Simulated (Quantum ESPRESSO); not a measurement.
A working Quantum ESPRESSO input for CaI₂ (P-3m1, 3 atoms in the cell) (DFT, PBEsol, plane waves, PseudoDojo standard norm-conserving (PBESOL) pseudopotentials):

```fortran
&CONTROL
   calculation = 'scf',
   prefix = 'run',
   outdir = './tmp',
   pseudo_dir = './',
   verbosity = 'high',
   tprnfor = .true.,
   tstress = .true.,
/
&SYSTEM
   ibrav = 0,
   nat = 3,
   ntyp = 2,
   ecutwfc = 70,
   occupations = 'smearing',
   smearing = 'fd',
   degauss = 0.0073499,
/
&ELECTRONS
   conv_thr = 1e-10,
/
ATOMIC_SPECIES
Ca    40.0780  Ca.upf
I    126.9045  I.upf
ATOMIC_POSITIONS {crystal}
Ca    0.0000000000    0.0000000000    0.0000000000
I     0.3333333333    0.6666666667    0.2500000000
I     0.6666666667    0.3333333333    0.7500000000
K_POINTS {automatic}
5 5 3  0 0 0
CELL_PARAMETERS {bohr}
   8.4659732468     0.0000000000     0.0000000000
  -4.2329866234     7.3317478994     0.0000000000
   0.0000000000     0.0000000000    13.1524938274
```

The run converged in 8 iterations: free energy E − TS -1761.2943 eV; top of the valence band (on the code's own zero) 2.80 eV; gap on the k-point mesh 3.49 eV; pressure -0.22 GPa; largest force (vector length) 0.017 eV/Å. Each of these slips is then made, one at a time:

(1) `conv_thr` moved from `&ELECTRONS` to `&SYSTEM`
```diff
+   conv_thr = 1e-10,
-   conv_thr = 1e-10,
```

(2)
```diff
-I     0.6666666667    0.3333333333    0.7500000000
+I1     0.6666666667    0.3333333333    0.7500000000
```

How does each altered input end?


(1) A keyword in the wrong namelist. The program stopped before any SCF iteration.
```
Error in routine  read_namelists (1):
bad line in namelist &system: "   conv_thr = 1e-10," (error could be in the previous line)
```

(2) An atom label that is not in the list of species. The program stopped before any SCF iteration.
```
Error in routine read_cards (3):
species I1 in ATOMIC_POSITIONS is nonexistent
```

The starting cell comes from a database of published, mostly measured structures (it also holds non-ambient and calculated ones), without a prior relaxation at this level. Spin-orbit coupling is off.

Left out of this page: 5 runs of the series outside the window shown, repeating another row's setting, or not comparable.
